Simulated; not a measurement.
Cr2As, pressure series

Start from Cr2As (space group P4/nmm, No. 129; a = 3.499 Å, c = 6.221 Å; ferrimagnetic).

Cell and atoms are relaxed at each pressure.

All numbers come from an electronic-structure code, PBEsol, PAW, cutoff 420 eV, no SOC.

```csv
variant,largest site moment,volume per atom
base,1.30 μB,12.70 Å³
pressure −2 GPa,1.34 μB,12.84 Å³
pressure −1 GPa,1.31 μB,12.77 Å³
pressure 0.3 GPa,1.29 μB,12.68 Å³
pressure 0.7 GPa,1.28 μB,[?]
pressure 1.5 GPa,1.27 μB,12.60 Å³
pressure 3 GPa,1.24 μB,12.50 Å³
pressure 5 GPa,1.20 μB,12.38 Å³
pressure 7.5 GPa,1.16 μB,12.24 Å³
pressure 10 GPa,1.13 μB,12.11 Å³
```

Question: Fill in the withheld entries from the trend.

Answer: 
- pressure 0.7 GPa, volume per atom: 12.65 Å³

Other magnetic orders, which the real material may have, were not ruled out. Load acts through the strain it causes; cell and atoms are relaxed under it. Whether these cells are dynamically stable was not tested. No other phases were tried under pressure. Starting moments died away, wholly or in part, for the base; another magnetic solution may exist.
